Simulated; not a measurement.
# Ag(In,Ga)Se2 alloys, chalcopyrite start, 16-atom cells

Cells and atoms relaxed. Order is of the mixed sites (0 random, negative unlike neighbours favoured); cells of high symmetry are ordered arrangements. Enthalpies are against end members in the chalcopyrite type. Both end members crystallise in this type. Cells 1 and 2 are the same arrangement up to symmetry, and so are cells 3 and 4, so their agreement says nothing about the effect of order.

Computed with PBE (plane waves to 420 eV, PAW). Scalar-relativistic, without spin–orbit coupling; PBE gaps are too small against experiment. In AgInSe2 PBE even inverts the band edges at Γ, putting the s-like conduction state below the top of the Se p–Ag d valence states, so the tiny gap of the In-rich cells may be an inverted one and not a true band gap.

```json
[
 {"site fractions": "(1) In 0.250, Ga 0.750", "space group": "P-4", "order in the first shell": "-0.33", "volume (Å³/atom)": "26.52", "mixing enthalpy (meV a site of the first mixed sublattice)": "7", "PBE gap (eV)": "0.14"},
 {"site fractions": "(2) In 0.250, Ga 0.750", "space group": "P-4", "order in the first shell": "-0.33", "volume (Å³/atom)": "26.52", "mixing enthalpy (meV a site of the first mixed sublattice)": "7", "PBE gap (eV)": "0.14"},
 {"site fractions": "(3) In 0.750, Ga 0.250", "space group": "P-4", "order in the first shell": "-0.33", "volume (Å³/atom)": "28.14", "mixing enthalpy (meV a site of the first mixed sublattice)": "7", "PBE gap (eV)": "0.02"},
 {"site fractions": "(4) In 0.750, Ga 0.250", "space group": "P-4", "order in the first shell": "-0.33", "volume (Å³/atom)": "28.14", "mixing enthalpy (meV a site of the first mixed sublattice)": "7", "PBE gap (eV)": "0.02"}
]
```
